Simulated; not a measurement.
The reference is HfC in the rock salt structure (space group Fm-3m, No. 225; a = 4.651 Å; relaxed with 0.1 eV smearing). Axes: x, y, z lie along the cube axes.

Method: PBE, PAW, 420 eV (without spin-orbit coupling).

Now apply this change: the cell is compressed by 2.50 % along z with no lateral relaxation, atoms relaxed at fixed cell.

Q: How does this affect the energy relative to the base?

A: The energy rises by 13 meV/atom.

Q: Estimate the effect on the stress.

A: The stress (xx, yy, zz, yz, xz, xy; compression positive) is (2.7, 2.7, 14.3, 0.0, 0.0, 0.0) GPa.

The cells carry an imposed strain or load. Whether these cells are dynamically stable was not tested. All final runs are without spin polarisation.
